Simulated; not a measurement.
Consider the following.

```
SrTiO3
1.0
    3.82110     0.00000     0.00000
    0.00000     3.82110     0.00000
    0.00000     0.00000     3.82110
Sr Ti O
1 1 3
Direct
  0.00000   0.00000   0.00000
  0.50000   0.50000   0.50000
  0.50000   0.00000   0.50000
  0.00000   0.50000   0.50000
  0.50000   0.50000   0.00000
```

No spin polarisation.

Calculations: PBEsol, scalar-relativistic without spin-orbit coupling. Γ-centred 9×9×9 mesh, Fermi–Dirac width 0.05 eV.

### Question
Estimate the pressure.

### Answer
11.41 GPa.

The cells carry an imposed strain or load. Stability against distortions was not tested. The final runs are not spin-polarised. The cell was made from SrTiO₃ in the cubic perovskite structure (space group Pm-3m, No. 221) by this change: isotropic strain −1.80 %. Many cubic perovskites are stable only at high temperature; tilts and polar distortions were not tested.
